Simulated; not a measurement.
An input (DFT with PBEsol, PAW potentials and a 420 eV plane-wave cutoff, scalar-relativistic without spin-orbit coupling):

Input:
```yaml
crystal:
  lattice:
    - [5.14510345, 0, 0]
    - [2.572551725, 4.4557902928, 0]
    - [2.572551725, -1.4852634309, 4.7796883433]
  atoms:
    - { symbol: In, position: [0, 0, 0] }
    - { symbol: In, position: [1, 0.5, 0.5] }
    - { symbol: Ni, position: [0.5, 0, 0.5] }
    - { symbol: Ni, position: [0, 0, 0.5] }
    - { symbol: Ni, position: [0.5, 0.5, 0.5] }
    - { symbol: Se, position: [0.43048317, 0.284758415, 0.854275245] }
    - { symbol: Se, position: [0.56951683, 0.715241585, 0.145724755] }
basis: { ecutwfc: 420, ecutrho_ratio: 4, xc_grid: 2, fft_grid_basis: typed }
kpoints: { mp_grid: { grid: [11, 11, 11] } }
hamiltonian:
  xc: pbesol
  dispersion: none
  pseudopotentials: { kind: paw }
scf: { occupations: { method: fermi_dirac, width: 0.05 } }
relax: { f_tol: 0.005, max_steps: 50, cell: { stress_tol: 0.01, fix: [a, b, gamma] } }
output: { forces: true, stress: true }
checkpoint: { write: state.ck, write_every: 1000 }
```

Problem. Which symmetry and how many k-points will the program report, and about how many plane waves at Γ?

Solution. Space group R-3m (ITA 166) with 12 operations, k-points 146 of 1331, and 2163 plane waves at Γ.

Problem. And the final pressure?

Solution. 4.93 GPa (compression positive).

The cells carry an imposed strain or load. Whether these cells are dynamically stable was not tested. The final runs are not spin-polarised. The cell was made from In2Ni3Se2 (space group R-3m, No. 166; non-magnetic; a cell from a computed database, its experimental status unchecked) by this change: biaxial strain −3.80 %, plane normal [001], relaxed out of plane.
